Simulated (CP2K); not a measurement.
CP2K run on GaP (R3m, 2 atoms in the cell): self-consistent single point

Level of theory: PBE, GPW, DZVP-MOLOPT-SR-GTH basis, GTH-PBE potentials (GTH_POTENTIALS) (CP2K 2026.2).

This input was run:

```
&GLOBAL
  PROJECT scf
  RUN_TYPE ENERGY_FORCE
  PRINT_LEVEL LOW
&END GLOBAL
&FORCE_EVAL
  METHOD Quickstep
  STRESS_TENSOR ANALYTICAL
  &DFT
    BASIS_SET_FILE_NAME BASIS_MOLOPT
    POTENTIAL_FILE_NAME GTH_POTENTIALS
    &QS
      METHOD GPW
      EPS_DEFAULT 1E-11
    &END QS
    &MGRID
      CUTOFF 600
      REL_CUTOFF 50
      NGRIDS 5
    &END MGRID
    &SCF
      SCF_GUESS ATOMIC
      EPS_SCF 1E-7
      MAX_SCF 100
      ADDED_MOS 4
      &DIAGONALIZATION
        ALGORITHM STANDARD
      &END DIAGONALIZATION
      &MIXING
        METHOD BROYDEN_MIXING
        ALPHA 0.4
        NBUFFER 8
        BETA 1.5
      &END MIXING
      &SMEAR ON
        METHOD FERMI_DIRAC
        ELECTRONIC_TEMPERATURE [K] 232.09
      &END SMEAR
    &END SCF
    &KPOINTS
      SCHEME MONKHORST-PACK 4 4 4
      GAMMA_CENTERED T
    &END KPOINTS
    &XC
      &XC_FUNCTIONAL PBE
      &END XC_FUNCTIONAL
    &END XC
    &PRINT
      &MO
        EIGENVALUES T
        OCCUPATION_NUMBERS T
        NDIGITS 8
        FILENAME mo
        &EACH
          QS_SCF 0
        &END EACH
        ADD_LAST NUMERIC
      &END MO
      &MULLIKEN OFF
      &END MULLIKEN
    &END PRINT
  &END DFT
  &SUBSYS
    &CELL
      A 3.86529300 0.00000000 0.00000000
      B 1.93264700 3.34744200 0.00000000
      C 1.93264700 1.11581400 3.15599900
      PERIODIC XYZ
    &END CELL
    &COORD
      Ga       0.04082523     0.02357045     0.01666683
      P        1.93264675     1.11581400     0.78899975
    &END COORD
    &KIND Ga
      BASIS_SET DZVP-MOLOPT-SR-GTH-q13
      POTENTIAL GTH-PBE-q13
    &END KIND
    &KIND P
      BASIS_SET DZVP-MOLOPT-SR-GTH-q5
      POTENTIAL GTH-PBE-q5
    &END KIND
  &END SUBSYS
  &PRINT
    &FORCES ON
    &END FORCES
    &STRESS_TENSOR ON
    &END STRESS_TENSOR
  &END PRINT
&END FORCE_EVAL
```

The program printed (abridged):

```
 GLOBAL| Method name                                                        CP2K
 GLOBAL| Project name                                                        scf
 GLOBAL| Run type                                                   ENERGY_FORCE

 TOTAL NUMBERS AND MAXIMUM NUMBERS

  Total number of            - Atomic kinds:                                   2
                             - Atoms:                                          2
                             - Shell sets:                                     2
                             - Shells:                                        12
                             - Primitive Cartesian functions:                 10
                             - Cartesian basis functions:                     44
                             - Spherical basis functions:                     38

  Maximum angular momentum of- Orbital basis functions:                        3
                             - Local part of the GTH pseudopotential:          0
                             - Non-local part of the GTH pseudopotential:      4

 SCF PARAMETERS         Density guess:                                    ATOMIC
                        max_scf:                                             100
                        max_diis:                                              4
                        eps_scf:                                        1.00E-07
                        eps_diis:                                       1.00E-01
                        eps_eigval:                                     1.00E-05
                        level_shift [a.u.]:                             0.000000
                        added MOs                                         4    0
                        Mixing method:                            BROYDEN_MIXING
                                                charge density mixing in g-space
                        Smear method:                                FERMI_DIRAC
                        Electronic temperature [K]:                        232.1
                        Electronic temperature [a.u.]:                  7.35E-04
                        Accuracy threshold:                             1.00E-10
                        No outer SCF

 Extrapolation method: initial_guess

 Number of electrons:                                                         18
 Number of occupied orbitals:                                                  9
 Number of molecular orbitals:                                                13

 Number of orbital functions:                                                 38
 Number of independent orbital functions:                                     38

 SCF WAVEFUNCTION OPTIMIZATION

  Step     Update method      Time    Convergence         Total energy    Change
     1 NoMix/Diag. 0.40E+00      -     2.00322971       -81.3100540559 -8.13E+01
     2 Broy./Diag. 0.40E+00      -     0.04643709       -81.0965637542  2.13E-01
     3 Broy./Diag. 0.40E+00      -     0.11134107       -81.0993273802 -2.76E-03
     4 Broy./Diag. 0.40E+00      -     0.01219131       -81.1649648894 -6.56E-02
     5 Broy./Diag. 0.40E+00      -     0.00589169       -81.1939417525 -2.90E-02
     6 Broy./Diag. 0.40E+00      -     0.00391633       -81.1971529727 -3.21E-03
     7 Broy./Diag. 0.40E+00      -     0.00093577       -81.1978391582 -6.86E-04
   [... 5 lines left out ...]
    13 Broy./Diag. 0.40E+00      -     0.00000241       -81.2034749740  1.40E-05
    14 Broy./Diag. 0.40E+00      -     0.00000053       -81.2034737386  1.24E-06
    15 Broy./Diag. 0.40E+00      -     0.00000041       -81.2034737479 -9.35E-09
    16 Broy./Diag. 0.40E+00      -     0.00000035       -81.2034730052  7.43E-07
    17 Broy./Diag. 0.40E+00      -     0.00000001       -81.2034727319  2.73E-07

  *** SCF run converged in    17 steps ***

  Electronic density on regular grids:        -17.9999999968        0.0000000032
  Core density on regular grids:               17.9999999998       -0.0000000002
  Total charge density on r-space grids:        0.0000000030
  Total charge density g-space grids:           0.0000000030

  Overlap energy of the core charge distribution:               0.00000000048515
  Self energy of the core charge distribution:               -113.69477796600728
  Core Hamiltonian energy:                                     32.81786080956275
  Hartree energy:                                              11.58238711833059
  Exchange-correlation energy:                                -11.90894269430807
  Electronic entropic energy:                                  -0.00000000000000
  Fermi energy:                                                 0.20412075478122

  Total energy:                                               -81.20347273193687
  Total energy (extrapolated to T->0):                        -81.20347273193687

 ENERGY| Total FORCE_EVAL ( QS ) energy [hartree]            -81.203472737901393

 FORCES| Atomic forces [hartree/bohr]
 FORCES|   Atom     x               y               z               |f|
 FORCES|      1 -9.57322984E-03 -5.52711743E-03 -3.90828748E-03   1.17247801E-02
 FORCES|      2  8.93723031E-03  5.15992168E-03  3.64863974E-03   1.09458416E-02
 FORCES| Sum    -6.35999537E-04 -3.67195749E-04 -2.59647749E-04
 FORCES| Total atomic force                                       7.78938433E-04

 STRESS| Analytical stress tensor [bar]
 STRESS|                        x                   y                   z
 STRESS|      x        3.68133184267E+04   1.10129739608E+04   7.78736434784E+03
 STRESS|      y        1.10129739608E+04   2.40964301927E+04   4.49612306951E+03
 STRESS|      z        7.78736434784E+03   4.49612306951E+03   2.09169842317E+04
 STRESS| 1/3 Trace                                             2.72755776170E+04
```

The run converged in 17 iterations.

The starting cell has typed, rounded lattice constants, without a prior relaxation at this level. Its lattice was rescaled by up to half a per cent. One atom was moved a little off its site on purpose. Values carry the incompleteness of an atom-centred basis.

Cost on one core of a shared machine: roughly 50 s.
